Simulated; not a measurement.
For spinel CdAl2O4, PBE (plane waves, PAW) gives:

- lattice parameter a: 8.465 Å
- cohesive energy: 5.28 eV/atom
- band gap at the measured cell (atoms relaxed with PBEsol): 2.90 eV

**Question.** What does HSE06 (plane waves, PAW) give for the same quantities?

**Answer.** 
- lattice constant a: 8.367 Å (decreases by 1.2 %)
- cohesive energy: 5.20 eV/atom (shrinks by 0.08 eV/atom)
- band gap at the measured cell (atoms relaxed with PBEsol): 4.54 eV (rises by 1.64 eV)

Changes are worked out from the printed values.

Unless a cell is named, each level is at its own relaxed cell (PBE 10.83, HSE06 10.46 Å³/atom).

Levels without +SOC have no spin–orbit coupling; where heavier elements are present it shifts gaps, mostly down, and can invert bands. Density-functional gaps are differences of (generalised) Kohn–Sham levels.

The program's density-functional and Hartree–Fock values are scalar-relativistic unless marked +SOC, with PAW data made under PBE.
